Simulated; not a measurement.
```yaml
crystal:
  lattice:
    - [25.00000, 0.00000, 0.00000]
    - [0.00000, 23.00000, 0.00000]
    - [0.00000, 0.00000, 3.62611]
  atoms:
    - { symbol: Na, position: [0.23362, 0.50000, 0.58408] }
    - { symbol: Na, position: [0.29597, 0.37184, 0.00097] }
    - { symbol: Na, position: [0.29597, 0.62816, 0.00097] }
    - { symbol: Na, position: [0.36685, 0.24896, 0.41746] }
    - { symbol: Na, position: [0.36623, 0.50000, 0.31344] }
    - { symbol: Na, position: [0.36685, 0.75104, 0.41746] }
    - { symbol: Na, position: [0.43315, 0.37380, 0.68864] }
    - { symbol: Na, position: [0.43315, 0.62620, 0.68864] }
    - { symbol: Na, position: [0.50000, 0.24335, 0.00000] }
    - { symbol: Na, position: [0.50000, 0.50000, 0.00000] }
    - { symbol: Na, position: [0.50000, 0.75665, 0.00000] }
    - { symbol: Na, position: [0.56685, 0.37380, 0.31136] }
    - { symbol: Na, position: [0.56685, 0.62620, 0.31136] }
    - { symbol: Na, position: [0.63315, 0.24896, 0.58254] }
    - { symbol: Na, position: [0.63377, 0.50000, 0.68656] }
    - { symbol: Na, position: [0.63315, 0.75104, 0.58254] }
    - { symbol: Na, position: [0.70403, 0.37184, 0.99903] }
    - { symbol: Na, position: [0.70403, 0.62816, 0.99903] }
    - { symbol: Na, position: [0.76638, 0.50000, 0.41592] }
```

These are PBE (plane waves to 420 eV, PAW) values and carry that method's errors. Mesh 1×1×18. No spin polarisation. It repeats along c; a and b span vacuum. A model structure. Symmetry and one short period hold its shape; lower forms weren't sought. Buckling under compression is shut out by symmetry and the short period.

Question: Say what this body is, and give its properties.

Answer: Bare Na wire along [111], 19 atoms a period. An idealised model, cut from the bulk lattice.
- largest distance between nuclei across the axis: 13.33 Å
- energy over the bulk Na: +133 meV/atom
- PBE gap: none (under 0.01 eV)
- work function (PBE): 2.70 eV
- axial stiffness dF/dε: 35 nN
